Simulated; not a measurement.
## ZnCu2SnS4 with two functionals, pressure 0.7 GPa

Consider ZnCu$_{2}$SnS$_{4}$ (space group I-4, No. 82; a = 5.468 Å, c = 10.935 Å).

(Cell as relaxed with PBE.)

Levels (PAW): PBE (420 eV, no spin-orbit coupling); r2SCAN (500 eV, no spin-orbit coupling).

Each level relaxes its own structure.

```csv
base,PBE,r2SCAN
volume per atom,20.44 Å³,19.83 Å³
lattice parameter a,10.334 bohr,10.231 bohr
band gap,zero,0.47 eV
```

The change: a hydrostatic pressure of 0.7 GPa.

```json
[
 {"quantity": "shortest interatomic distance", "PBE": "4.363 bohr", "r2SCAN": "(withheld)"},
 {"quantity": "c/a ratio", "PBE": "2.000", "r2SCAN": "(withheld)"}
]
```

### Question
Predict the r2SCAN column.

### Answer

- shortest interatomic distance, r2SCAN: 4.331 bohr
- c/a ratio, r2SCAN: 1.999

PBE's shortest interatomic distance lies 0.032 bohr above r2SCAN's (0.7 %). Neither level is exact; r2SCAN is the comparison here, not a measurement.

Load acts through the strain it causes; cell and atoms are relaxed under it. Stability against distortions was not tested. The final runs are not spin-polarised. Gaps under 0.05 eV, about the width of the smearing, are given as zero. A zero or small gap of ZnCu2SnS4 can be the functional's error rather than a property of the material.
